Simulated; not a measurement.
This input is the reference run, GaP in the zinc blende structure (space group F-43m, No. 216), computed with PBE, no spin-orbit coupling:

Input:
```yaml
crystal:
  lattice:
    - [0, 2.7529925477, 2.7529925477]
    - [2.7529925477, 0, 2.7529925477]
    - [2.7529925477, 2.7529925477, 0]
  atoms:
    - { symbol: Ga, position: [0, 0, 0] }
    - { symbol: P, position: [0.25, 0.25, 0.25] }
basis: { ecutwfc: 420, ecutrho_ratio: 4, xc_grid: 2, fft_grid_basis: typed }
kpoints: { mp_grid: { grid: [10, 10, 10] } }
hamiltonian:
  xc: pbe
  dispersion: none
  pseudopotentials: { kind: paw }
scf: { occupations: { method: fermi_dirac, width: 0.05 }, convergence: { dr2_threshold: 0.0000000002 } }
output: { forces: true, stress: true }
checkpoint: { write: state.ck, write_every: 1000 }
```

Task: Write the input for this change: uniaxial strain ε_zz = +3.00 %, all other strain components held at zero, atoms relaxed at fixed cell.

Result: 
Input:
```yaml
crystal:
  lattice:
    - [0, 2.7529925477, 2.8355823241]
    - [2.7529925477, 0, 2.8355823241]
    - [2.7529925477, 2.7529925477, 0]
  atoms:
    - { symbol: Ga, position: [0, 0, 0] }
    - { symbol: P, position: [0.25, 0.25, 0.25] }
basis: { ecutwfc: 420, ecutrho_ratio: 4, xc_grid: 2, fft_grid_basis: typed }
kpoints: { mp_grid: { grid: [10, 10, 10] } }
hamiltonian:
  xc: pbe
  dispersion: none
  pseudopotentials: { kind: paw }
scf: { occupations: { method: fermi_dirac, width: 0.05 }, convergence: { dr2_threshold: 0.0000000002 } }
relax: { f_tol: 0.005, max_steps: 50 }
output: { forces: true, stress: true }
checkpoint: { write: state.ck, write_every: 1000 }
```
This is the input that was run.

Stability against distortions was not tested.
